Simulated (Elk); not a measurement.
**How far to go with the basis cutoff: Y (P-3m1, 2 atoms in the cell)**

```
CELL_PARAMETERS angstrom
      1.81953    -3.15151     0.00000
      1.81953     3.15151     0.00000
      0.00000     0.00000     5.71281
ATOMIC_POSITIONS crystal
  Y  0.33333 0.66667 0.25875
  Y  0.66667 0.33333 0.75000
```

Level of theory: PBE, all-electron FP-LAPW, Elk's shipped species files, APW+lo basis with extra local orbitals (Elk 10.2.4).

Base settings: xctype = 20; rgkmax = 8; stype = 3; swidth = 0.00367493 Ha; ngridk = 4 4 2; gmaxvr = 16 1/bohr; nxlo = 2; lorbcnd = true; lmaxi = 2.

The second cell is the first with its lattice scaled by 0.98.

The mesh stays at the base's, so the ladder's end is converged at best in this setting alone.

Only quantities that move along the ladder and can be compared are tabulated.

The starting cell has typed, rounded lattice constants, without a prior relaxation at this level. Its lattice was rescaled by up to half a per cent. One atom was moved a little off its site on purpose. Values depend on the basis (sphere radii, cutoffs, local orbitals), which need not be converged. Without a gap this mesh is coarse (it stands for a supercell whose shortest vector is 11 Å).

```tsv
rgkmax	free energy less the last step's (meV/atom)	energy of the compressed cell less the first (meV/atom)
4.73	2452.76	-59.68
5.06	1528.94	37.72
5.37	1101.54	-38.29
5.66	684.18	33.97
5.93	449.23	50.12
6.2	305.20	42.00
6.69	148.38	29.59
7.16	73.02	30.96
7.59	36.38	30.29
8	17.49	31.18
8.39	9.64	30.58
8.76	4.55	31.31
9.3	1.61	31.32
9.8	0.48	31.33
10.58	0.00	31.36
```

Coarsest rgkmax that holds the free energy within 5 meV/atom of the last step, with all finer ones: 8.76; the step before is off by 9.6 meV/atom.

Coarsest rgkmax that holds the energy of the compressed cell less the first within 1 meV/atom of the last step, with all finer ones: 8; the step before is off by 1.1 meV/atom.

The energy difference between the two cells stays within 1 meV/atom of the last step's from 8 on, the total only from 9.8 on: much of the error is common to both cells and cancels.
